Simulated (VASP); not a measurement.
## Be2C: energy against strain

Be2C (antifluorite, Fm-3m, 6.761 Å³/atom and stress up to 0.18 GPa in the relaxed cell, cube axes along x, y and z) under a strain ε along a cube axis (axis z), the other axes held. PBE in VASP (plane waves, PAW), 600 eV, 12×12×12 Γ-centred mesh, Gaussian smearing 0.05 eV; ions are relaxed, or left where forces stay under 0.02 eV/Å, within the symmetry of each cell.

Here s stands for strain and y for E less E0.

| strain (%) | E less E0 (meV/atom) |
|---|---|
| -3.00 | ? |
| -1.50 | 2.97 |
| -1.00 | 1.36 |
| -0.50 | 0.37 |
| 0.00 | 0.00 |
| 0.50 | 0.24 |
| 1.00 | 1.06 |
| 1.50 | 2.47 |

Taking a parabola for y over the 7 complete rows: Least squares gives y = 0.002 - 0.1593·s + 1.2081·s². Residuals (row less fit): 0.011, -0.009, -0.014, -0.002, 0.016, 0.009, -0.011; standard error 0.015 (degrees of freedom: 4). Twice the quadratic coefficient over the volume, 2 × 1.2081 meV × 10⁴ × 0.1602 / 6.761 Å³, is the elastic constant C11 = 573 ± 3 GPa (± standard error of the fit, which holds the terms cut off).

### Question
What does the fit predict for y at s = -3.00, and how far is the calculated value from it?

### Answer
y = 0.002 - 0.1593 × (-3.0) + 1.2081 × (-3.0)² = 11.353 meV/atom. The calculation gives 11.69 meV/atom, 0.337 meV/atom above the prediction (2.9 % of the range of y in the table). The row lies outside the fitted rows, so this is an extrapolation. From the scatter of the fitted rows alone, a prediction at this place has a standard error of 0.056 meV/atom, so the miss is 6.0 times that.

A polynomial of degree 3 through the 12 other runs of the series gives 11.68 there, so most of the miss is curvature that the fit leaves out. Rows are the converged runs of the series near zero and its far end, less any whose ions stayed unrelaxed beside relaxed ones; series whose fitted rows scatter by over a few per cent of the range, as at a crossing or softening among them, aren't shown in this form. Most that stay on the fit to the last digits aren't either.
